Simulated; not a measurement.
Start from ZnSiP2 in the chalcopyrite structure (space group I-42d, No. 122; a = 5.419 Å, c = 10.539 Å). Axes: x, y, z lie along a, b, c of the conventional cell.

Calculations: Kohn–Sham DFT with the PBE functional, run with PAW and 420 eV plane waves, without spin-orbit coupling.

Strains are applied to the cell and any free atomic positions relax; under biaxial strain the out-of-plane vector relaxes too.

One change was made to it. Results:

The energy grows by 1.6 meV/atom; the band gap drops by 0.04 eV to 1.32 eV.

Q: Name the change that was made.
A. biaxial strain −3.69 %, plane normal [001], relaxed out of plane
B. biaxial strain −2.84 %, plane normal [001], relaxed out of plane
C. biaxial strain −2.41 %, plane normal [001], relaxed out of plane
D. tensor shear ε_xz = +0.98 %

A: D, tensor shear ε_xz = +0.98 %. For comparison, the energy relative to the base in the other runs: biaxial strain −3.69 %, plane normal [001], relaxed out of plane gives +24 meV/atom; biaxial strain −2.84 %, plane normal [001], relaxed out of plane gives +14 meV/atom; biaxial strain −2.41 %, plane normal [001], relaxed out of plane gives +10 meV/atom.

Stability against distortions was not tested.
